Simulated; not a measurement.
Related cells compared by their work function (top / bottom face where they differ).

Cell A: a slab of W (bcc, Im-3m) cut along (100), 13 atoms, square cell of 3.18 Å (10.1 Å²), symmetry P4/mmm, 18.8 Å thick under 16 Å of vacuum, in-plane vectors held at the crystal's; planes from bottom to top: W × 13; all atoms within 0.5 Å of the crystal's sites, so no reconstruction (the 1×1 cell has no room for the c(2×2) one that clean W(100) takes on when cold); spin state with PBE: run without spin, k-point mesh 15×15×1.
```xyz
13
Lattice="3.1837 0.0000 0.0000 0.0000 3.1837 0.0000 0.0000 0.0000 35.1022" Properties=species:S:1:pos:R:3 pbc="T T T"
W      0.0000     0.0000     8.1618
W      1.5919     1.5919     9.5667
W      0.0000     0.0000    11.2026
W      1.5919     1.5919    12.7729
W      0.0000     0.0000    14.3704
W      1.5919     1.5919    15.9553
W      0.0000     0.0000    17.5511
W      1.5919     1.5919    19.1469
W      0.0000     0.0000    20.7318
W      1.5919     1.5919    22.3293
W      0.0000     0.0000    23.8996
W      1.5919     1.5919    25.5355
W      0.0000     0.0000    26.9404
```

Cell B: a slab of W (bcc, Im-3m) cut along (110), 9 atoms, oblique cell of 3.18 × 2.76 Å (7.2 Å²), symmetry Cmmm, 17.9 Å thick under 16 Å of vacuum, in-plane vectors held at the crystal's; planes from bottom to top: W × 9; all atoms within 0.5 Å of the crystal's sites, so no reconstruction; spin state with PBE: run without spin, k-point mesh 18×20×1.
```yaml
crystal:
  lattice:
    - [3.18370, 0.00000, 0.00000]
    - [1.59185, 2.25122, 0.00000]
    - [0.00000, 0.00000, 34.00975]
  atoms:
    - { symbol: W, position: [0.00000, 0.00000, 0.23743] }
    - { symbol: W, position: [0.50000, 0.00000, 0.30121] }
    - { symbol: W, position: [0.00000, 0.00000, 0.36767] }
    - { symbol: W, position: [0.50000, 0.00000, 0.43382] }
    - { symbol: W, position: [0.00000, 0.00000, 0.50000] }
    - { symbol: W, position: [0.50000, 0.00000, 0.56618] }
    - { symbol: W, position: [0.00000, 0.00000, 0.63233] }
    - { symbol: W, position: [0.50000, 0.00000, 0.69879] }
    - { symbol: W, position: [0.00000, 0.00000, 0.76257] }
```

All numbers come from an electronic-structure code, plane waves with PAW, the program's default PAW set, cutoff 420 eV, 500 eV for r2SCAN. The structures are at rest with PBE, within the held lattices; other levels are single points on them. Neutral cells; Fermi-Dirac smearing of at most 0.10 eV in the solids, energies taken to zero width. The lattices are those relaxed with PBE, so at other levels the solids can be strained, which adds to the spread. The structures are the rest points that the relaxations reached, not proven lowest. The runs are scalar-relativistic, without spin-orbit coupling. No correction for cell size. A dispersion term ran beside these levels; it doesn't touch the electrons. Vacuum level less Fermi level; the slabs are metallic.

Q: Predict the work function (top / bottom face where they differ) (eV) of each cell with PBE.

A: 
| cell | PBE |
|---|---|
| A | 4.10 |
| B | 4.79 |

With PBE the top face's value of B exceeds that of A by 0.69 eV.

Q: And at the other levels?

A: 
| system | r2SCAN |
|---|---|
| A | 4.06 |
| B | 4.86 |

With r2SCAN the top face's value of B exceeds that of A by 0.8 eV.
